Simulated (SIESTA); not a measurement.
# A self-consistent single point of GaP (F-43m, 2 atoms in the cell) with SIESTA

Computed with GGA PBE, numerical atomic orbitals TZP, PseudoDojo PBE standard norm-conserving potentials (rewritten from UPF to PSML) (SIESTA 5.4.2).

Input as run:

```
# files in the folder: Ga.psml P.psml (PseudoDojo PBE standard)
SystemName  GaP
SystemLabel GaP

NumberOfAtoms                2
NumberOfSpecies              2
%block ChemicalSpeciesLabel
  1 31 Ga
  2 15 P
%endblock ChemicalSpeciesLabel
LatticeConstant              3.865293 Ang
%block LatticeVectors
     0.000000000    0.707106809    0.707106809
     0.707106809    0.000000000    0.707106809
     0.707106809    0.707106809    0.000000000
%endblock LatticeVectors
AtomicCoordinatesFormat      ScaledCartesian
%block AtomicCoordinatesAndAtomicSpecies
     0.000000000    0.000000000    0.000000000  1
     0.353553405    0.353553405    0.353553405  2
%endblock AtomicCoordinatesAndAtomicSpecies

XC.functional                GGA
XC.authors                   PBE
PAO.BasisSize                TZP
PAO.EnergyShift              0.005 Ry
MeshCutoff                   350 Ry
%block kgrid.MonkhorstPack
    4   0   0  0.0
    0   4   0  0.0
    0   0   4  0.0
%endblock kgrid.MonkhorstPack
OccupationFunction           FD
ElectronicTemperature        20.0 meV

MaxSCFIterations             150
SCF.Mixer.Method             Pulay
SCF.Mixer.Weight             0.2
SCF.Mixer.History            8
SCF.DM.Tolerance             1.0E-05
Diag.ParallelOverK           true
WriteForces                  true
```

Log, with long lists cut:

```
reinit: Reading from file input.fdf

reinit: System Name: GaP
reinit: System Label: GaP

coor:   Atomic-coordinates input format  =     Cartesian coordinates
coor:                                          (in units of alat)

siesta: Atomic coordinates (Bohr) and species
siesta:      0.00000   0.00000   0.00000  1        1
siesta:      2.58248   2.58248   2.58248  2        2

siesta: System type = bulk

initatomlists: Number of atoms, orbitals, and projectors:      2    39    36

siesta: ******************** Simulation parameters ****************************
redata: Spin configuration                          = none
redata: Time-Reversal Symmetry                      = T
redata: Number of Atomic Species                    =        2
redata: Mesh Cutoff                                 =   350.0000 Ry
redata: Net charge of the system                    =     0.0000 |e|
redata: Min. number of SCF Iter                     =        0
redata: Max. number of SCF Iter                     =      150
redata: SCF convergence failure will abort job
redata: SCF mix quantity                            = Hamiltonian
redata: Mix DM or H after convergence               =   F
redata: Recompute H after scf cycle                 =   F
redata: Mix DM in first SCF step                    =   T
redata: No kicks to SCF
redata: DM Mixing Weight for Kicks                  =     0.5000
redata: Require Harris convergence for SCF          =   F
redata: Harris energy tolerance for SCF             =     0.000100 eV
redata: Require DM convergence for SCF              =   T
redata: DM tolerance for SCF                        =     0.000010
redata: Require EDM convergence for SCF             =   F
redata: EDM tolerance for SCF                       =     0.001000 eV
redata: Require H convergence for SCF               =   T
redata: Hamiltonian tolerance for SCF               =     0.001000 eV
redata: Require (free) Energy convergence for SCF   =   F
redata: (free) Energy tolerance for SCF             =     0.000100 eV
redata: Using DFT-D3 dispersion                     =   F
redata: Using Saved Data (generic)                  =   F
redata: Method of Calculation                       = Diagonalization
redata: Electronic Temperature                      =   232.0904 K
redata: Number of TDED substeps                     =        3
redata: Dynamics option                             = Single-point calculation
redata: Save all siesta data in one NC              =   F
redata: ***********************************************************************

%block SCF.Mixers
  Pulay
%endblock SCF.Mixers

%block SCF.Mixer.Pulay
  # Mixing method
  method pulay
  variant stable

  # Mixing options
  weight 0.2000
  weight.linear 0.2000
  history 8
%endblock SCF.Mixer.Pulay

DM_history_depth set to one: no extrapolation allowed by default for geometry relaxation
Size of DM history Fstack: 1
Total number of electrons:    18.000000
Total ionic charge:    18.000000

* ProcessorY, Blocksize:    1  40

* Orbital distribution balance (max,min):    39    39

k-point displ. along   1 input, could be:     0.00    0.50
k-point displ. along   2 input, could be:     0.00    0.50
k-point displ. along   3 input, could be:     0.00    0.50
 Kpoints in:           48 . Kpoints trimmed:           44

siesta: k-grid: Number of k-points = 44
siesta: k-points from Monkhorst-Pack grid
siesta: k-cutoff (effective) =     7.731 Ang
siesta: k-point supercell and displacements
siesta: k-grid:     4     0     0      0.000
siesta: k-grid:     0     4     0      0.000
siesta: k-grid:     0     0     4      0.000

diag: Algorithm                                     = D&C
diag: Parallel over k                               =   F
diag: Use parallel 2D distribution                  =   F
diag: Parallel block-size                           = 40
diag: Parallel distribution                         =     1 x     1
diag: Used triangular part                          = Lower
diag: Absolute tolerance                            =  0.100E-15
diag: Orthogonalization factor                      =  0.100E-05
diag: Memory factor                                 =  1.0000

superc: Internal auxiliary supercell:     5 x     5 x     5  =     125
superc: Number of atoms, orbitals, and projectors:    250   4875   4500

                        Single-point calculation

superc: Internal auxiliary supercell:     5 x     5 x     5  =     125
superc: Number of atoms, orbitals, and projectors:    250   4875   4500

outcell: Unit cell vectors (Ang):
        0.000000    2.733175    2.733175
        2.733175    0.000000    2.733175
        2.733175    2.733175    0.000000

outcell: Cell vector modules (Ang)   :    3.865293    3.865293    3.865293
outcell: Cell angles (23,13,12) (deg):     60.0000     60.0000     60.0000
outcell: Cell volume (Ang**3)        :     40.8350
new_DM -- step:     1
Initializing Density Matrix...

Attempting to read DM from file... Failed...
DM filled with atomic data:

InitMesh: MESH = 36 x 36 x 36 = 46656
InitMesh: Mesh cutoff (required, used) =   350.000   359.611 Ry

stepf: Fermi-Dirac step function

        iscf     Eharris(eV)        E_KS(eV)     FreeEng(eV)     dDmax    Ef(eV) dHmax(eV)
   scf:    1    -2266.260592    -2269.089035    -2269.089035  1.610668 -4.028936  3.729228
   scf:    2    -2269.557090    -2269.340340    -2269.340340  0.046759 -4.569227  2.346032
   scf:    3    -2269.530245    -2269.469945    -2269.469945  0.069090 -4.169437  0.277636
   scf:    4    -2269.473806    -2269.472093    -2269.472093  0.026983 -4.392064  0.025019
   scf:    5    -2269.471925    -2269.472020    -2269.472020  0.004343 -4.346903  0.041837
   scf:    6    -2269.472198    -2269.472124    -2269.472124  0.008187 -4.387208  0.004663
   scf:    7    -2269.472126    -2269.472125    -2269.472125  0.000748 -4.383641  0.000962
   scf:    8    -2269.472125    -2269.472125    -2269.472125  0.000045 -4.382946  0.000219
   scf:    9    -2269.472125    -2269.472125    -2269.472125  0.000007 -4.383047  0.000021

SCF Convergence by DM+H criterion
max |DM_out - DM_in|         :     0.0000073048
max |H_out - H_in|      (eV) :     0.0000213570
SCF cycle converged after 9 iterations

Using DM_out to compute the final energy and forces

siesta: E_KS(eV) =            -2269.4721

siesta: E_KS - E_eggbox =     -2269.4721

siesta: Atomic forces (eV/Ang):
     1    0.000696    0.000696    0.000696
     2   -0.000696   -0.000696   -0.000696
   Tot   -0.000000   -0.000000   -0.000000
   Max    0.000696
   Res    0.000696    sqrt( Sum f_i^2 / 3N )
   Max    0.000696    constrained

Stress tensor Voigt[x,y,z,yz,xz,xy] (kbar):      -29.94      -29.94      -29.94       -0.47       -0.47       -0.47
(Free)E + p*V (eV/cell)    -2268.7089
Target enthalpy (eV/cell)    -2269.4721

siesta: Program's energy decomposition (eV):
siesta: Ebs     =      -279.080025
siesta: Eions   =      2614.633046
siesta: Ena     =       200.308377
siesta: Ekin    =      1769.845491
siesta: Enl     =     -1006.654386
siesta: Eso     =         0.000000
siesta: Edftu   =         0.000000
siesta: DEna    =         6.826115
siesta: DUscf   =         0.452731
siesta: DUext   =         0.000000
siesta: Ex      =      -589.670122
siesta: Ec      =       -35.947286
siesta: Exc     =      -625.617408
siesta: Eharris =     -2269.472125
siesta: Etot    =     -2269.472125
siesta: FreeEng =     -2269.472125

siesta: Stress tensor (static) (eV/Ang**3):
siesta:    -0.018689   -0.000293   -0.000293
siesta:    -0.000293   -0.018689   -0.000293
siesta:    -0.000293   -0.000293   -0.018689

siesta: Cell volume =         40.834977 Ang**3

siesta: Pressure (static):
siesta:                Solid            Molecule  Units
siesta:           0.00020355          0.00020381  Ry/Bohr**3
siesta:           0.01868935          0.01871264  eV/Ang**3
siesta:          29.94364234         29.98095115  kBar
```

The run converged in 9 iterations.

The starting cell has typed, rounded lattice constants, without a prior relaxation at this level. Its lattice was rescaled by up to half a per cent. Values carry the incompleteness of an atom-centred basis.

Cost on one core of a shared machine: roughly 40 s.
